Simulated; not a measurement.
A computed series for KI: element substitutions

Consider KI in the rock salt structure (space group Fm-3m, No. 225; a = 7.183 Å).

Each row replaces one element on all its sites; cell and atoms are relaxed.

The values are results of PBE, without spin-orbit coupling, earlier PAW set, not measurements.

Only one of these keeps a band gap. Which?
A. I → Cl
B. K → Ca
C. I → Te

A, I → Cl. Computed: K → Ca: zero; I → Cl: 5.05 eV; I → Te: zero

Spin-orbit coupling, missing from the scalar runs, can matter with I. Stability against distortions was not tested. As relaxed here, CaI and KTe are hypothetical phases, not in the database extracts checked. All final runs are without spin polarisation. An odd electron count without spin: CaI and KTe.
